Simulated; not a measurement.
# How far PBE and r2SCAN part for AgBr, pressure 7.5 GPa

The parent structure is AgBr in the rock salt structure (space group Fm-3m, No. 225; a = 5.8408 Å).

(Cell as relaxed with PBE.)

Levels (PAW): PBE (420 eV, without spin-orbit coupling); r2SCAN (500 eV, no spin-orbit coupling).

Each level relaxes its own structure.

| base | PBE | r2SCAN |
|---|---|---|
| volume per atom | 24.91 Å³ | 24.19 Å³ |
| lattice parameter a | 11.038 bohr | 10.931 bohr |
| band gap | 0.69 eV | 1.29 eV |

The change: cell and atoms relaxed at a pressure of 7.5 GPa.

```tsv
quantity	PBE	r2SCAN
valley order (the lowest conduction-band minima on the path, energy above the VBM, named in the base's zone)	Γ 0.67 eV; X along ⟨100⟩ 1.41 eV	(withheld)
shortest interatomic distance	5.276 bohr	(withheld)
```

Task: Given the PBE results, estimate those of r2SCAN.

Result: 
- valley order (the lowest conduction-band minima on the path, energy above the VBM, named in the base's zone), r2SCAN: Γ 1.33 eV; X along ⟨100⟩ 1.95 eV
- shortest interatomic distance, r2SCAN: 5.251 bohr

Both order the valleys alike; PBE's shortest interatomic distance lies 0.0256 bohr above r2SCAN's (0.5 %). Neither level is exact; r2SCAN is the comparison here, not a measurement.

Load acts through the strain it causes; cell and atoms are relaxed under it. No phonon test of stability was made. No other phases were tried under pressure.
